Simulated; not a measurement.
Base system: Ta in the bcc (W type) structure (space group Im-3m, No. 229; a = 3.3205 Å; relaxed with 0.1 eV smearing). Axes: x, y, z lie along the cube axes.

Level of theory: PBE/PAW, no SOC.

It is then changed as follows: biaxial strain −0.83 %, plane normal [111], relaxed out of plane (Cartesian); in-plane vectors clamped, the third vector and the atoms free.

Problem. What happens to the in-plane stress?

Solution. The mean in-plane stress (compression positive) is +2.5 GPa.

Whether these cells are dynamically stable was not tested. All final runs are without spin polarisation.
